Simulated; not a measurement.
Surface energy of the (100) surface of cubic SrTiO3 (a phase of room or higher temperature, not the 0 K ground state) in its 1x1 cell (cut with top plane O + Sr, bottom plane 2 O + Ti), relaxed from an ideal cut (the real face may reconstruct), with unlike faces, worked from total energies, which count from the potentials' own zero.

These are r2SCAN, at the PBE geometry (plane waves to 500 eV, PAW) values and carry that method's errors.

Slab: 20 atoms, O12Sr4Ti4, 13.8 Å thick at the start; k 7x7x1, smearing 0.025 eV, dipole-corrected; single point; on the structure that PBE left under its start's symmetry; no spin, no spin-orbit, no U.

```
quantity                                                 value
----------------------------------------------  --------------
slab, O12Sr4Ti4                                 -31096.3979 eV
bulk cell, O3SrTi, on the slab's in-plane mesh   -7774.7054 eV
area of one face                                     15.498 Å²
```

Q: What surface energy follows, as the mean over the slab's two faces?

A: the slab holds N = 4 bulk cells, so E(slab) − N·E(bulk) = 2.424 eV. Divided by 2A = 31.00 Å² this is 78.2 meV/Å², and with 1 eV/Å² = 16.02 J/m², γ = 1.25 J/m².
